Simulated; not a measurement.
A periodic model of liquid or glassy (it is in mid-quench) Si$_{24}$O$_{47}$H$_{2}$: The frame is taken from the quench, at a set temperature of 2537 K (mean kinetic temperature of the ramp that ends there 3302 K), run with the CHGNet potential and a short-range wall. O atoms were pushed apart under 1.9 Å during the dynamics, to hinder bonds among them. The volume is set by the preparation, not predicted. It is a model cell: composition and starting density were chosen by hand, and all elements were melted together. Formal charges leave 4 electrons over. The stretch lasted under a few ps.

```
H2O47Si24
1.0
   10.27644     0.00000     0.00000
    0.00000    10.27644     0.00000
    0.00000     0.00000    10.27644
Si O H
24 47 2
Cartesian
  2.30390   6.69766   1.15128
 10.08732   2.85844   8.49554
  6.29760   1.54143   5.46062
  2.28364   4.33922   8.24257
  7.71783   4.05714   6.96050
  2.03986   6.14278   5.41294
  2.51609   4.84732   2.86366
  8.57300   8.17146   9.97075
  3.49895   2.79926   4.72045
 10.12957   5.53542   0.16151
  8.66188   3.36690   1.45583
  2.19717   9.41152   2.58044
  9.35619   0.04907   1.45857
  4.78334  10.12273   1.77216
  4.31905   9.62059   9.04906
  4.77872   3.57340   7.36168
  1.69911   0.01702   7.99265
  6.51596   9.03171   7.20048
  6.79302   1.96434   2.12178
  2.74873   7.41080   7.95947
  1.94479   0.85357   5.03199
  7.37720   8.64883   2.59265
  7.43525   7.02846   5.38286
  9.74436   7.23225   5.56319
  0.28575   6.85993   6.95633
  6.89374   3.43855   1.46042
  5.51938   2.20574   6.68566
  1.04869   4.31384   9.77062
  8.45592   1.29854   1.97293
  3.19486   0.43544   8.27713
  2.37235   6.07143   9.23279
  5.88993   1.95642   3.68848
  1.11669  10.06037   1.58314
  9.48596   6.89534   9.77515
  7.48015   7.70286   1.13471
  8.13803   5.55954   6.32498
  2.13300   5.09068   6.51965
  4.09871   9.48184   0.52541
  7.41264   7.28894   3.82143
  4.01204   8.04573   8.79455
  3.70128   3.73119   3.26794
  7.97003   2.82484   5.68296
  3.55556   0.25869   2.75048
  8.84833   9.82035  10.13473
  5.94367   7.86386   6.21237
  6.25922   4.51500   7.78904
  5.41554   1.34479   1.39884
  0.46833   6.06691   4.55860
  1.64916   8.69296   8.34338
  3.65843   1.25922   5.21181
  3.05607   5.92326   4.12612
  0.99925   1.12800   8.83699
  1.65628   2.34088   4.51660
  1.18953   3.23121   7.56201
  1.35208   0.32270   6.35386
  5.78940   9.08015   2.73845
  8.83766   9.43664   2.89426
  6.76561   0.27597   6.27912
  1.68767   9.80873   4.08770
  8.85901   2.35096   9.91992
  5.72677   9.83093   8.34031
  8.69278   8.18998   5.63788
  2.64813   7.36857   6.31255
  8.81935   4.87133   0.84664
  0.83637   6.27363   1.16310
  3.66614   3.60000   8.49964
  3.30837   5.43165   1.24306
  2.54279   7.86425   2.43371
  4.19238   3.84063   5.82519
  8.81027   3.86977   8.12394
  7.57015   8.27212   8.54317
  8.95107   2.34532   5.88643
  0.56161   7.34683   7.67377
```

Computed with PBE, scalar-relativistic without spin-orbit coupling (plane waves to 420 eV, PAW). Sampling: the zone centre alone; Fermi-Dirac width 0.1 eV; no spin polarisation.

Q: What static pressure (without the ions' kinetic part) does the frame have on this sampling and cutoff?

A: -3.04 GPa

Q: Give the forces on the atoms.

A: 
| atom | Fx | Fy | Fz |
|---|---|---|---|
| Si1 | 4.22 | 0.83 | 0.01 |
| Si2 | 1.83 | -1.87 | 5.12 |
| Si3 | -0.37 | 1.34 | -1.83 |
| Si4 | -6.16 | 3.07 | -0.53 |
| Si5 | -1.02 | 2.03 | 1.01 |
| Si6 | 0.09 | 0.40 | -2.91 |
| Si7 | 2.53 | -0.66 | 0.59 |
| Si8 | -5.74 | 0.40 | -0.82 |
| Si9 | -2.06 | 2.38 | -2.33 |
| Si10 | 0.56 | -2.20 | -1.45 |
| Si11 | 0.39 | -0.04 | -3.07 |
| Si12 | 0.32 | 4.17 | 1.82 |
| Si13 | 2.85 | -1.86 | -0.61 |
| Si14 | 1.01 | 1.98 | 3.23 |
| Si15 | -2.71 | 0.64 | 0.90 |
| Si16 | 4.12 | -0.10 | -3.14 |
| Si17 | -1.65 | 0.89 | -1.67 |
| Si18 | 2.43 | 0.64 | 2.35 |
| Si19 | -3.27 | -0.34 | 0.98 |
| Si20 | -1.10 | 0.40 | 2.61 |
| Si21 | 2.34 | -0.92 | -1.93 |
| Si22 | 0.08 | -4.89 | -0.60 |
| Si23 | -3.57 | -0.07 | 1.78 |
| Si24 | 12.45 | -10.14 | 0.33 |
| O25 | -2.55 | -1.76 | -3.71 |
| O26 | 1.86 | -1.10 | 0.87 |
| O27 | 0.35 | 0.87 | 2.18 |
| O28 | -3.52 | -0.23 | -0.74 |
| O29 | -2.85 | 1.67 | 0.53 |
| O30 | 5.48 | -1.76 | 1.81 |
| O31 | 1.37 | 2.19 | -5.11 |
| O32 | 3.01 | -1.09 | 3.33 |
| O33 | -4.34 | 0.52 | -1.49 |
| O34 | 0.92 | -0.17 | -1.21 |
| O35 | 1.97 | 2.71 | -0.43 |
| O36 | -1.35 | 2.59 | -2.68 |
| O37 | 0.80 | -3.70 | 4.77 |
| O38 | 0.42 | -0.35 | -4.76 |
| O39 | -0.75 | 0.57 | -1.81 |
| O40 | 0.11 | -0.98 | -1.50 |
| O41 | -0.44 | -2.65 | 1.64 |
| O42 | 1.62 | -1.29 | 1.47 |
| O43 | -1.13 | -2.46 | -1.24 |
| O44 | 1.76 | -0.82 | 3.19 |
| O45 | 2.97 | -1.04 | -0.79 |
| O46 | -1.44 | -2.66 | -2.12 |
| O47 | 2.18 | -1.64 | -0.52 |
| O48 | -0.78 | 3.35 | 2.26 |
| O49 | -0.67 | -1.44 | -0.29 |
| O50 | 0.13 | -0.85 | 0.05 |
| O51 | -1.41 | 0.14 | 0.15 |
| O52 | -3.82 | 1.63 | 0.82 |
| O53 | 1.04 | 1.70 | 0.02 |
| O54 | -1.52 | -0.06 | 0.85 |
| O55 | -1.06 | -1.24 | 3.74 |
| O56 | 0.67 | 1.73 | -1.21 |
| O57 | -0.86 | -0.73 | -1.81 |
| O58 | 1.59 | -3.65 | -0.65 |
| O59 | -0.66 | -0.42 | 0.48 |
| O60 | 2.85 | 0.86 | 0.43 |
| O61 | -0.93 | 1.25 | 0.87 |
| O62 | -7.31 | 6.72 | 1.25 |
| O63 | 1.54 | 2.00 | 1.01 |
| O64 | 1.31 | 1.26 | -0.63 |
| O65 | -2.02 | 0.89 | 1.98 |
| O66 | 1.43 | -0.35 | 0.58 |
| O67 | -0.92 | 0.73 | 2.33 |
| O68 | -0.04 | -1.78 | -2.48 |
| O69 | -0.85 | 0.50 | -0.07 |
| O70 | 0.64 | -0.19 | -1.89 |
| O71 | 0.53 | 0.28 | -1.34 |
| H72 | -3.05 | 1.41 | -0.85 |
| H73 | 0.13 | 2.79 | 2.90 |
(forces in eV/Å)
